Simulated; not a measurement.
## Cr3Ru: response to strain

Start from Cr₃Ru in the A15 (Cr3Si type) structure (space group Pm-3n, No. 223; a = 4.572 Å; non-magnetic; a cell from a computed database, its experimental status unchecked). Axes: x, y, z lie along the cube axes.

Strains are applied to the cell and any free atomic positions relax.

Calculations: PBEsol, PAW, 420 eV (without spin-orbit coupling).

Candidates:
(a) strain tensor (xx, yy, zz, yz, xz, xy) = (+1.39, −1.88, +0.24, −0.90, +0.35, −0.31) %
(b) uniaxial strain ε_zz = −1.16 %
(c) tensor shear ε_xz = +0.62 %
(d) uniaxial strain ε_zz = −3.07 %

Notes on the quantities. energy relative to the base: free energy F.

Order them by energy relative to the base, highest first.

(d) uniaxial strain ε_zz = −3.07 % (+18 meV/atom), (a) strain tensor (xx, yy, zz, yz, xz, xy) = (+1.39, −1.88, +0.24, −0.90, +0.35, −0.31) % (+7.3 meV/atom), (b) uniaxial strain ε_zz = −1.16 % (+2.4 meV/atom), (c) tensor shear ε_xz = +0.62 % (+0.6 meV/atom)

Without a gap, meshes like the base's 10×10×10 leave anisotropic stresses uncertain by several tenths of a GPa, and small strain energies with them. Stability against distortions was not tested. Seeded moments were not kept for the base. All final runs are without spin polarisation.
